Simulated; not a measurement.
```
CELL_PARAMETERS angstrom
      3.30731     0.00000     0.00000
     -1.65366     2.82944     0.00000
      0.00000     0.00000     5.28207
ATOMIC_POSITIONS crystal
  Zn 0.66731 0.33462 0.00269
  Zn 0.33269 0.66538 0.50269
  O  0.66802 0.33604 0.62251
  O  0.33198 0.66396 0.12251
```

No spin polarisation.

All numbers come from PBE, PAW, 420 eV (scalar-relativistic without spin-orbit coupling). Settings: 12×12×6 k-points, 0.05 eV Fermi–Dirac smearing.

Problem. Predict the valence-band top at Γ, gap character and band gap.

Solution. Valence-band top at Γ (three highest levels, from the VBM): 0.00, -0.03, -0.09 eV
Gap character: direct at Γ
Band gap: 0.73 eV

Load acts through the strain it causes; cell and atoms are relaxed under it. Beyond what the load breaks, stability against distortions was not tested. The cell was made from ZnO in the wurtzite structure (space group P6_3mc, No. 186) by this change: uniaxial stress, 1 GPa tension along x.
